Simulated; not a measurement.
Base system: Se (space group P3_121, No. 152; a = 4.039 Å, c = 5.120 Å; made of chains).

All numbers come from PBEsol, no SOC, earlier PAW set.

One change was made to it. Results:

The band gap changes from 0.39 eV to zero; the density grows by 1.176 g/cm³ to 6.61 g/cm³.

Q: Name the change that was made.
A) Se → Ge
B) Se → Te
C) Se → As

A: B, Se → Te. For comparison, the density in the other runs: Se → Ge gives 6.35 g/cm³; Se → As gives 6.39 g/cm³.

Spin-orbit coupling, missing from the scalar runs, can matter with Te. Whether these cells are dynamically stable was not tested. As relaxed here, Ge is a hypothetical phase, not in the database extracts checked. For As in this form, whether it has been made was not checked. Ge (to Pm-3m) and As (to Pm-3m) changed shape or symmetry markedly on relaxing and may have left the parent's structure type. No dispersion term is included in the PBEsol runs. This is not the structure that As has at room temperature and ambient pressure. A zero or small gap of Te can be the functional's error rather than a property of the material.
